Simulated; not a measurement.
## CdSiP2, response to strain

Take CdSiP₂ in the chalcopyrite structure (space group I-42d, No. 122; a = 5.7239 Å, c = 10.5825 Å) as the base. Axes: x, y, z lie along a, b, c of the conventional cell.

Strains are applied to the cell and any free atomic positions relax; under stress the whole cell relaxes.

Computed with PBE, no spin-orbit coupling.

Candidates:
(a) tensor shear ε_yz = +1.20 %
(b) uniaxial stress, 0.5 GPa compression along z
(c) uniaxial strain ε_zz = −1.41 %
(d) uniaxial stress, 2 GPa tension along z
(e) uniaxial stress, 1 GPa tension along z

Base values:

The band gap comes out as 1.42 eV.

### Question
Order them by band gap, lowest first.

### Answer
(c) uniaxial strain ε_zz = −1.41 % (1.32 eV), (b) uniaxial stress, 0.5 GPa compression along z (1.36 eV), (a) tensor shear ε_yz = +1.20 % (1.39 eV), (e) uniaxial stress, 1 GPa tension along z (1.54 eV), (d) uniaxial stress, 2 GPa tension along z (1.66 eV)

Beyond what the load breaks, stability against distortions was not tested.
